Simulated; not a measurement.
```yaml
crystal:
  lattice:
    - [6.19676, 0.00000, 0.00000]
    - [0.00000, 5.37331, 0.00000]
    - [0.00000, 0.00000, 5.07549]
  atoms:
    - { symbol: Si, position: [0.00267, 0.33739, 0.00075] }
    - { symbol: Si, position: [0.49733, 0.33739, 0.00075] }
    - { symbol: Si, position: [0.25000, 0.82870, 0.99353] }
    - { symbol: Al, position: [0.75000, 0.83350, 0.00596] }
    - { symbol: Si, position: [0.25000, 0.17130, 0.49353] }
    - { symbol: Al, position: [0.75000, 0.16650, 0.50596] }
    - { symbol: Si, position: [0.49733, 0.66261, 0.50075] }
    - { symbol: Si, position: [0.00267, 0.66261, 0.50075] }
    - { symbol: C, position: [0.00576, 0.33843, 0.36970] }
    - { symbol: C, position: [0.49424, 0.33843, 0.36970] }
    - { symbol: C, position: [0.25000, 0.83793, 0.37054] }
    - { symbol: N, position: [0.75000, 0.81934, 0.39307] }
    - { symbol: C, position: [0.25000, 0.16207, 0.87054] }
    - { symbol: N, position: [0.75000, 0.18066, 0.89307] }
    - { symbol: C, position: [0.49424, 0.66157, 0.86970] }
    - { symbol: C, position: [0.00576, 0.66157, 0.86970] }
```

The mixing enthalpy is taken against the end members in the wurtzite type (which need not be the stable form of CSi), relaxed in the same cell and mesh.

Methods: PBE (plane waves to 420 eV, PAW); HSE06 (plane waves to 420 eV, PAW). Geometries and values that name no level are of the first. Scalar-relativistic, without spin–orbit coupling; PBE gaps are too small against experiment. Its k-point mesh 3×4×4, Fermi–Dirac width 0.01 eV. HSE06 ran on meshes of its own (2×3×3); its edges and gaps are taken over the mesh and over extra points off it, mostly where PBE has its edges.

Q: Give the composition and order of this alloy cell, and its volume, bond lengths, mixing enthalpy and gap.

A: A 16-atom cell of (Al,Si)(N,C) started in the wurtzite structure, site fractions Al 0.250, Si 0.750, N 0.250, C 0.750, short-range order -0.11 among the nearest mixed sites (0 is random, a negative value favours unlike neighbours), space group Pmc2_1 at the end, an ordered arrangement that its symmetry holds.
- volume per atom: 10.56 Å³
- C–Si bonds (within 1.22 times the sum of covalent radii): 1.886 Å on average, from 1.865 to 1.917 (20)
- N–Si bonds (within 1.22 times the sum of covalent radii): 1.860 Å on average, from 1.860 to 1.860 (4)
- Al–C bonds (within 1.22 times the sum of covalent radii): 1.960 Å on average, from 1.960 to 1.960 (4)
- Al–N bonds (within 1.22 times the sum of covalent radii): 1.959 Å on average, from 1.951 to 1.966 (4)
- mixing enthalpy per site of the first mixed sublattice: 151 meV
- departure of the mean lattice parameter from Vegard's line: under 0.15 %, inside the noise of the relaxations
- PBE gap over the mesh and listed points off it: 2.73 eV
- HSE06 gap (2×3×3 mesh): 3.71 eV
